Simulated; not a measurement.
## Computed paths: Cs vacancy in orthorhombic CsSnBr3, charge state -1

System: Cs vacancy in orthorhombic CsSnBr3 (charge state -1). Method: PBE, PAW (plane waves to 420 eV).

80-site cell at the relaxed PBE lattice, one k-point at (0.250, 0.250, 0.250), smearing 0.01 eV, spin-restricted, no finite-size correction. Static, classical nuclei. Spin-orbit coupling is left out. The charge state is imposed; whether it is stable for some Fermi level was not computed. Forms of the defect that were not tried may lie lower.

Barriers: single points on a 2×2×2 k-point mesh shifted by half a step at the bands' geometries.

```json
[
 {"Route": "one Cs atom jumps into the vacancy from a nearby Cs site", "Start site over the lowest site run (eV)": "0.00", "Hop (Å)": "5.50", "Forward barrier (eV)": "0.58", "Backward barrier (eV)": "0.58", "Neighbours at the saddle": "Br at 3.46, Br at 3.47, Br at 3.49, Br at 3.51 Å", "Saddle order": "not checked", "Forward, on the band's own sampling (eV)": "0.57"},
 {"Route": "one Cs atom jumps into the vacancy from a nearby Cs site", "Start site over the lowest site run (eV)": "0.00", "Hop (Å)": "5.69", "Forward barrier (eV)": "0.60", "Backward barrier (eV)": "0.60", "Neighbours at the saddle": "Br at 3.42, Br at 3.45, 2 Br at 3.53 Å", "Saddle order": "not checked, on a symmetry element", "Forward, on the band's own sampling (eV)": "0.56"}
]
```

Paths come from climbing-image nudged elastic band runs.  A band can be held on a symmetry element, so unchecked saddle points there may be too high.
